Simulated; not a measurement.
Pair distribution function (C-C) of composition Si3C, cell Si48C16, brought to this temperature after a much hotter stage, at a temperature that wasn't checked against the liquidus, so perhaps supercooled [in the run: it was liquid; mean temperature 2470 K (target 2340 K); density 2.27 g/cm³; mean pressure -0.5 GPa against a target of 0; one k-point, which a denser mesh shifts by 0.0 GPa in pressure and 0.08 eV/Å in forces], from MD at 2470 K. Method: PBE (plane waves, PAW). Volume per atom 17.61 Å³, mean pressure -0.5 GPa. The atoms began on random sites, so units and networks may differ from a laboratory melt's.

```
r (Å) | g(r)
     0.74 |  0.00
     0.82 |  0.00
     0.90 |  0.00
     0.98 |  0.00
     1.06 |  0.00
     1.14 |  0.00
     1.22 | ###### 1.47
     1.30 | ######################## 6.00
     1.38 | ############################## 7.44
     1.46 | ###################### 5.51
     1.54 | ######## 1.99
     1.62 | ###### 1.49
     1.70 | ## 0.40
     1.78 | # 0.14
     1.86 |  0.07
     1.94 |  0.06
     2.02 |  0.00
     2.10 |  0.00
     2.18 |  0.07
     2.26 |  0.07
     2.34 |  0.10
     2.42 | # 0.22
     2.50 | ## 0.48
     2.58 | ## 0.57
     2.66 | #### 0.93
     2.74 | #### 1.01
     2.82 | ##### 1.15
     2.90 | #### 1.01
     2.98 | ##### 1.25
     3.06 | ####### 1.71
     3.14 | ###### 1.47
     3.22 | ###### 1.53
     3.30 | ##### 1.22
     3.38 | #### 1.09
     3.46 | ##### 1.19
     3.54 | #### 1.07
     3.62 | #### 0.98
     3.70 | #### 1.05
     3.78 | #### 0.89
     3.86 | ### 0.79
     3.94 | #### 0.94
     4.02 | #### 0.91
     4.10 | #### 0.91
     4.18 | #### 0.93
     4.26 | #### 0.94
     4.34 | #### 0.91
     4.42 | #### 0.94
     4.50 | #### 1.02
     4.58 | #### 0.92
     4.66 | #### 1.04
     4.74 | #### 1.04
     4.82 | #### 1.00
     4.90 | #### 1.00
     4.98 | ### 0.86
     5.06 | #### 0.96
     5.14 | #### 1.06
```

Task: From the above, determine where the first shell ends and the number of neighbours in it.

Result: first minimum near 2.1 Å (g down to about 0.00); 0.7 C round each C in the shell, from n = 4πρ∫r²g(r)dr.
